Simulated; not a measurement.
The decay constant κ of evanescent states in the gap governs leakage through a thin film.

Consider the following.

```
CELL_PARAMETERS angstrom
      3.13720     0.00000     0.00000
     -1.56860     2.71690     0.00000
      0.00000     0.00000    10.07065
ATOMIC_POSITIONS crystal
  Si 0.66667 0.33333 0.93784
  Si 0.33333 0.66667 0.43784
  Si 0.00000 0.00000 0.68789
  Si 0.00000 0.00000 0.18789
  C  0.66667 0.33333 0.74980
  C  0.33333 0.66667 0.24980
  C  0.00000 0.00000 0.50046
  C  0.00000 0.00000 0.00046
```

Space group of this cell: P6_3mc. The cell is strained (lengths across the current scaled by 1.02, ions clamped); by r2SCAN its mean pressure is -7.9 GPa.

Transport runs along the normal of the first two printed cell vectors, the (001) (indices of the unstrained crystal) plane of the conventional cell.

The gap is the functional's own. No spin-orbit coupling. Mid-gap values are interpolated on the energy grid.

Problem. State the band gap and the smallest decay constant κ at mid-gap according to r2SCAN.

Solution. Gap 2.61 eV on a 12×12×4 mesh; κ = 0.242 1/Å. The slowest state changes its wavevector close to mid-gap: at 1.235 eV above the valence top it lies at the zone centre (0.237 1/Å), at 1.365 eV at (0.500, 0.000) of the in-plane reciprocal vectors (0.245 1/Å, against 0.246 1/Å at the zone centre).
